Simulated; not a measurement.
BeNi (Pm-3m), the program with PBEsol, DFPT electron-phonon coupling, linearised Boltzmann equation: phonon-limited resistivity 6.65 μΩ·cm at 300 K, 9.34 μΩ·cm at 400 K, current-weighted mean free path 15.9 nm, Drude plasma energy 6.58 eV.

Q: What temperature coefficient of resistance follows, and how does it compare with 1/T?

A: (ρ₄₀₀ − ρ₃₀₀)/(100 K × ρ₃₀₀) = 4.05×10⁻³ K⁻¹, against 1/T = 3.33×10⁻³ K⁻¹ for a resistivity proportional to T. It lies higher because phonons are still being populated at 300 K; impurities would add a constant and lower it.

Q: Estimate the electronic thermal conductivity at 300 K by the Wiedemann-Franz law (L₀ = 2.44×10⁻⁸ W·Ω/K²).

A: L₀T/ρ = 2.44×10⁻⁸ × 300/(6.65×10⁻⁸) = 110 W/(m·K). Inelastic scattering puts the true Lorenz number somewhat under L₀ near and below the Debye temperature.

Q: Estimate the resistivity of a 80 nm square wire with diffuse walls from ρ ≈ ρ₀(1 + 3ℓ/4d).

A: 1 + 0.75 × 15.9/80 = 1.15, so ρ ≈ 7.64 μΩ·cm and a line 1 μm long has 11.9 Ω. The formula is the free-electron limit for d well above ℓ; grain boundaries add to it.

A metal at this level (no band gap). Only scattering by harmonic phonons is included (no impurities, grain boundaries, electron-electron scattering or thermal expansion). Spin-orbit coupling is left out. Halving the electron mesh (32x32x32) moves the resistivity by up to 9 % at 300 K, the mean free path by up to 6 %. Smearing 0.20 eV; phonons on a 5x5x5 q mesh, which this run doesn't test.

Computed structure with no diffraction record at hand here (it may be known, metastable or hypothetical): BeNi (Pm-3m). Treated as nonmagnetic (a ferromagnetic start lost its moment, other orders weren't tried): BeNi (Pm-3m).
